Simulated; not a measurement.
Be2C (antifluorite type), cell Be64C32, at 600 K and a fixed volume of 6.81 Å³/atom (total pressure 4.0 GPa in the classical run, on this k-sampling). All values below come from PBE (plane waves, PAW). k-points: Γ only. The nuclei were sampled twice by Langevin dynamics: as classical particles (2.1 ps), and as quantum particles by path-integral MD with a ring of 5 beads (0.9 ps). The classical run's thermal shifts were scaled from its mean of 607 K to the target. k_BT = 51.7 meV.

### Question
Are classical nuclei good enough here for the energy, the pressure and the atoms' spread?

### Answer
The quantum kinetic energy is 1.18 times 3k_BT/2; the total energy differs by +28 ± 2 meV/atom and the pressure by +0.81 ± 0.09 GPa. U_iso of Be goes from 0.0060 Å² to 0.0065 Å²; U_iso of C goes from 0.0035 Å² to 0.0041 Å². Classical nuclei err noticeably.
